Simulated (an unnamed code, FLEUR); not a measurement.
An unnamed-code input for a self-consistent single point of YCo2Ge2 (I4/mmm, 5 atoms in the cell) (DFT, LDA (PW92), plane waves, PAW files made with PBE):

Unnamed-code input:
```yaml
# Y(CoGe)2
crystal:
  lattice:
    - [-1.97187100, 1.97187100, 5.04208900]
    - [1.97187100, -1.97187100, 5.04208900]
    - [1.97187100, 1.97187100, -5.04208900]
  atoms:
    - { symbol: Y, position: [0.00000000, 0.00000000, 0.00000000] }
    - { symbol: Co, position: [0.75000000, 0.25000000, 0.50000000] }
    - { symbol: Co, position: [0.25000000, 0.75000000, 0.50000000] }
    - { symbol: Ge, position: [0.62888000, 0.62888000, 0.00000000] }
    - { symbol: Ge, position: [0.37112000, 0.37112000, 0.00000000] }
kpoints:
  mp_grid: { grid: [7, 7, 7] }
hamiltonian:
  xc: lda
  pseudopotentials: { paw: { folder: ./paw }, kind: paw }
scf:
  occupations: { method: gaussian, width: 0.2 }
output:
  forces: true
  eigenvalues: true
  stress: true
```

Q: Write the same calculation as an input for FLEUR.

A: This is the input that was run; spellings and numerical settings could be chosen otherwise. It gives the energy and forces, but not the stress that the unnamed-code input also asks for.

Input of the input generator:

```
Y(CoGe)2 crystal
&input film=f /
-1.9718710000 1.9718710000 5.0420890000
1.9718710000 -1.9718710000 5.0420890000
1.9718710000 1.9718710000 -5.0420890000
1.8897261246
1.0 1.0 1.0

5
39 0.0000000000 0.0000000000 0.0000000000
27 0.7500000000 0.2500000000 0.5000000000
27 0.2500000000 0.7500000000 0.5000000000
32 0.6288800000 0.6288800000 0.0000000000
32 0.3711200000 0.3711200000 0.0000000000

&comp jspins=1 /
&exco xctyp='pz' /
&kpt div1=7 div2=7 div3=7 /
&end /
```

```xml
<?xml version="1.0" encoding="UTF-8" standalone="no"?>
<fleurInput fleurInputVersion="0.39">
   <comment>
      Y(CoGe)2 crystal                                                                                    
   </comment>
   <calculationSetup>
      <cutoffs Kmax="3.9" Gmax="15.6" GmaxXC="15.6" numbands="0"/>
      <scfLoop itmax="80" minDistance="0.00001" maxIterBroyd="40" imix="Anderson" alpha="0.05" precondParam="0.0" spinf="2.0"/>
      <coreElectrons ctail="T" frcor="F" kcrel="0" coretail_lmax="0"/>
      <xcFunctional name="pz" relativisticCorrections="F"/>
      <magnetism jspins="1"/>
      <soc l_soc="F" theta="0.0" phi="0.0" spav="F"/>
      <expertModes spex="0" secvar="F"/>
      <geometryOptimization l_f="T" forcealpha="1.0" forcemix="BFGS" epsdisp="0.00001" epsforce="0.00001"/>
      <ldaU l_linMix="F" mixParam="0.05" spinf="1.0"/>
   </calculationSetup>
   <cell>
      <bzIntegration valenceElectrons="69.0" mode="gauss" fermiSmearingEnergy="0.00734986">
         <kPointListSelection listName="default-1"/>
         <!-- k-points included here -->
         <xi:include xmlns:xi="http://www.w3.org/2001/XInclude" href="kpts.xml"> </xi:include>
      </bzIntegration>
      <!-- symmetry operations included here -->
      <xi:include xmlns:xi="http://www.w3.org/2001/XInclude" href="sym.xml"> </xi:include>
      <bulkLattice scale="1.0">
         <bravaisMatrix>
            <row-1>   -3.7262961430411261     3.7262961430411261     9.5281673058582879</row-1>
            <row-2>    3.7262961430411261    -3.7262961430411261     9.5281673058582879</row-2>
            <row-3>    3.7262961430411261     3.7262961430411261    -9.5281673058582879</row-3>
         </bravaisMatrix>
      </bulkLattice>
   </cell>
   <atomSpecies>
      <species name="Yttrium (Y)" element="Y" atomicNumber="39">
         <mtSphere radius="2.68" gridPoints="925" logIncrement="0.014"/>
         <atomicCutoffs lmax="10" lnonsphr="8"/>
         <electronConfig flipSpins="F">
            <coreConfig>(1s1/2) (2s1/2) (2p1/2) (2p3/2) (3s1/2) (3p1/2) (3p3/2) (3d3/2) (3d5/2)</coreConfig>
            <valenceConfig>(4s1/2) (4p1/2) (4p3/2) (5s1/2) (4d3/2) (4d5/2)</valenceConfig>
            <stateOccupation state="(4d3/2)" spinUp="0.2" spinDown="0.2"/>
            <stateOccupation state="(4d5/2)" spinUp="0.3" spinDown="0.3"/>
         </electronConfig>
         <energyParameters s="5" p="5" d="4" f="4"/>
         <lo type="SCLO" l="0" n="4" eDeriv="0"/>
         <lo type="SCLO" l="1" n="4" eDeriv="0"/>
      </species>
      <species name="Cobalt (Co)" element="Co" atomicNumber="27">
         <mtSphere radius="2.05" gridPoints="707" logIncrement="0.017"/>
         <atomicCutoffs lmax="8" lnonsphr="6"/>
         <electronConfig flipSpins="F">
            <coreConfig>(1s1/2) (2s1/2) (2p1/2) (2p3/2) (3s1/2)</coreConfig>
            <valenceConfig>(3p1/2) (3p3/2) (4s1/2) (3d3/2) (3d5/2)</valenceConfig>
            <stateOccupation state="(3d3/2)" spinUp="1.4" spinDown="1.4"/>
            <stateOccupation state="(3d5/2)" spinUp="2.1" spinDown="2.1"/>
         </electronConfig>
         <energyParameters s="4" p="4" d="3" f="4"/>
         <lo type="SCLO" l="1" n="3" eDeriv="0"/>
      </species>
      <species name="Germanium (Ge)" element="Ge" atomicNumber="32">
         <mtSphere radius="2.05" gridPoints="707" logIncrement="0.017"/>
         <atomicCutoffs lmax="8" lnonsphr="6"/>
         <electronConfig flipSpins="F">
            <coreConfig>(1s1/2) (2s1/2) (2p1/2) (2p3/2) (3s1/2) (3p1/2) (3p3/2)</coreConfig>
            <valenceConfig>(4s1/2) (3d3/2) (3d5/2) (4p1/2) (4p3/2)</valenceConfig>
            <stateOccupation state="(4p1/2)" spinUp="0.3333333333333" spinDown="0.3333333333333"/>
            <stateOccupation state="(4p3/2)" spinUp="0.6666666666667" spinDown="0.6666666666667"/>
         </electronConfig>
         <energyParameters s="4" p="4" d="3" f="4"/>
      </species>
   </atomSpecies>
   <atomGroups>
      <atomGroup species="Yttrium (Y)">
         <relPos label="                   1">.0000000000 .0000000000 .0000000000</relPos>
         <force calculate="T" relaxXYZ="TTT"/>
      </atomGroup>
      <atomGroup species="Cobalt (Co)">
         <relPos label="                   2">-1.000/4.000 1.000/4.000 1.000/2.000</relPos>
         <relPos label="                   3">1.000/4.000 -1.000/4.000 1.000/2.000</relPos>
         <force calculate="T" relaxXYZ="TTT"/>
      </atomGroup>
      <atomGroup species="Germanium (Ge)">
         <relPos label="                   4">-.3711200000 -.3711200000 .0000000000</relPos>
         <relPos label="                   5">.3711200000 .3711200000 .0000000000</relPos>
         <force calculate="T" relaxXYZ="TTT"/>
      </atomGroup>
   </atomGroups>
   <output dos="F" band="F" slice="F">
      <checks vchk="F" cdinf="F"/>
      <bandDOS minEnergy="-.5*Htr" maxEnergy="0.5*Htr" sigma="0.015" storeEVData="T"/>
      <vacuumDOS vacdos="F" integ="F" star="F" nstars="0" locx1="0.0" locy1="0.0" locx2="0.0" locy2="0.0" nstm="0" tworkf="0.0"/>
      <unfoldingBand unfoldBand="F" supercellX="1" supercellY="1" supercellZ="1"/>
      <plotting iplot="0" polar="F">
         <plot TwoD="T" vec1="  1.0  0.0  0.0" vec2="  0.0  1.0  0.0" vec3="  0.0  0.0  1.0" zero="  0.0  0.0  0.0" file="plot"/>
      </plotting>
      <chargeDensitySlicing numkpt="0" minEigenval="0.0" maxEigenval="0.0" nnne="0" pallst="F"/>
      <specialOutput eonly="F"/>
      <magneticCircularDichroism mcd="F" energyLo="-10.0" energyUp="0.0"/>
   </output>
  <!-- We include the file relax.xml here to enable relaxations (see documentation) -->
  <xi:include xmlns:xi="http://www.w3.org/2001/XInclude" href="relax.xml"> <xi:fallback/> </xi:include>
</fleurInput>
```

Basis, cutoffs, solver keys and any potentials are the target program's own. This input uses DFT, LDA (Perdew-Zunger), all-electron FLAPW (FLEUR), scalar-relativistic valence. LDA parametrisations can differ slightly between programs.

The starting cell comes from a database of computed structures (which also holds hypothetical and non-ambient phases and stackings), without a prior relaxation at this level. Its lattice was rescaled by a random factor within 2.5 % of one.
